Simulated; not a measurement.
Input and output of a self-consistent single point for Cu3Pd (P4mm, 4 atoms in the cell) (unnamed code).

Method of the run: LDA (PW92), default PAW files made with PBE (plane waves; the unnamed code).

```yaml
crystal:
  lattice:
    - [3.68295, 0.00000, 0.00000]
    - [0.00000, 3.68295, 0.00000]
    - [0.00000, 0.00000, 3.68295]
  atoms:
    - { symbol: Cu, position: [0.01358, 0.50000, 0.50000] }
    - { symbol: Cu, position: [0.50000, 0.00000, 0.50000] }
    - { symbol: Cu, position: [0.50000, 0.50000, 0.00000] }
    - { symbol: Pd, position: [0.00000, 0.00000, 0.00000] }
```

Reference input (self-consistent single point, DFT, LDA (PW92), plane waves, default PAW files made with PBE): basis.ecutwfc = 30.9 Ry; kpoints.mp_grid.grid = 9 9 9; hamiltonian.xc = lda; hamiltonian.pseudopotentials = {kind: paw} (the program's default PAW files); scf.occupations.method = fermi_dirac; scf.occupations.width = 0.0073 Ry. This run's input differs from it in these lines:

Unnamed-code input:
```diff
@@ -15,3 +15,3 @@
   mp_grid:
-    grid: [9, 9, 9]
+    grid: [6, 6, 6]
 hamiltonian:
@@ -22,4 +22,3 @@
   occupations:
-    method: fermi_dirac
-    width: 0.0073 Ry
+    method: tetrahedron
 output:
```

Log, with long lists cut:

```
SCF iter   1: F=—  HF=-26512.072536 eV  |F-HF|=—  |Δ(HF+E_count)|=         —  Δρ=1.91e-2  dr2=9.77e-2  ethr=1.77e-3  ⟨swp⟩=6.6  Hψ=6516  notcnv=0
all-band conjugate gradients solve this SCF's bands
preconditioner: auto → Kerker (q_TF=auto, 2.919 Å⁻¹)
SCF iter   2: F=—  HF=-26512.056132 eV  |F-HF|=—  |Δ(HF+E_count)|=   1.64e-2  Δρ=1.05e-2  dr2=4.22e-2  ethr=1.30e-4  ⟨swp⟩=2.8  Hψ=3709  notcnv=0  defer=112
SCF iter   3: F=—  HF=-26512.047555 eV  |F-HF|=—  |Δ(HF+E_count)|=   8.58e-3  Δρ=4.27e-3  dr2=3.16e-3  ethr=5.63e-5  ⟨swp⟩=2.1  Hψ=2750  notcnv=0  defer=112
   [... lines left out ...]
SCF iter   8: F=—  HF=-26512.046554 eV  |F-HF|=—  |Δ(HF+E_count)|=   7.26e-7  Δρ=3.09e-5  dr2=2.31e-7  ethr=9.71e-9  ⟨swp⟩=2.0  Hψ=2639  notcnv=0  defer=112
SCF iter   9: F=-26512.046552 eV  HF=-26512.046552 eV  |F-HF|=8.28e-9  |Δ(HF+E_count)|=   1.75e-6  Δρ=6.35e-6  dr2=1.70e-8  ethr=1.33e-10  ⟨swp⟩=6.2  Hψ=7021  notcnv=0
the band table was not solved further: it holds the bands as the self-consistency loop left them (on a frozen-density pass, as that pass's own solve left …
SCF 1 converged in 9 iterations: F = -26512.046552 eV  dr2 = 1.70e-8
Stability not checked (fill_not_monotonic)
Free energy (F): -26512.046552 eV
Internal energy: -26512.044117 eV  (E = F + TS)
E sigma→0 (E₀):  -26512.046552 eV
Entropy (-TS):   -0.002435 eV (-0.609 meV/atom)
Fermi energy:    17.177108 eV
--- Forces (eV/Å), atoms counted from 1 ---
  atom   1  Cu    -0.19821634     0.00000000     0.00000000
  atom   2  Cu     0.10138715     0.00000000     0.00000000
  atom   3  Cu     0.10138715     0.00000000     0.00000000
  atom   4  Pd    -0.00456050    -0.00000000     0.00000000
--- Stress (GPa, compression-positive) ---
       -9.900548      -0.000000       0.000000
       -0.000000      -9.927164       0.000000
        0.000000       0.000000      -9.927164
  P = ⅓ Tr σ = -9.9183 GPa (-99.183 kbar)
  The stress holds the Pulay correction. Without it, at fixed plane waves, as pw.x and ABINIT print it: P = -10.0003 GPa
```

The run converged in 9 iterations. Against the reference run the free energy goes down by 1.2 meV/atom, the pressure goes from -9.76 to -9.92 GPa and the largest force hardly changes (0.201 to 0.198 eV/Å). Mesh and occupations change together here, and the reference's free energy holds a smearing term of -0.049 eV per cell, so the energy shift isn't the mesh error alone. In a metal, forces and stress under the tetrahedron method need not agree with the energy's slope; a smearing scheme is the safer choice for them.

The starting cell comes from a database of computed structures (which also holds hypothetical and non-ambient phases and stackings), without a prior relaxation at this level. Its lattice was rescaled by up to half a per cent. One atom was moved a little off its site on purpose. Spin polarisation is off. With a pressure of about -10 GPa the cell is away from its equilibrium volume at this level. The unnamed code's pressure includes its estimate of the finite-basis (Pulay) stress.
